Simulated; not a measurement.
Consider a (110) superlattice of 14 layers of InSb and 6 of CdTe (both in the zinc blende type), in-plane lattice that of InSb; the cell holds In14Sb14Cd6Te6; the substrate's cell, relaxed on its own mesh, departs from cubic by 0.3 %.

Calculation: PBE (plane waves to 420 eV, PAW). Scalar-relativistic, without spin–orbit coupling; with elements this heavy it can move edges by tenths of an eV. Its k-point mesh 7×5×1, Fermi–Dirac width 0.01 eV.

Q: Predict its period and gap.

A: 
| Quantity | Value |
|---|---|
| period | 46.90 Å |
| in-plane lattice vector | 4.696 Å |
| strain of bulk CdTe held on this lattice, in plane and along the normal | +0.37 and +0.11 %, then -0.18 % |
| PBE gap of the superlattice over the mesh and listed points off it | under 0.05 eV, a closing that PBE's small gaps can cause |
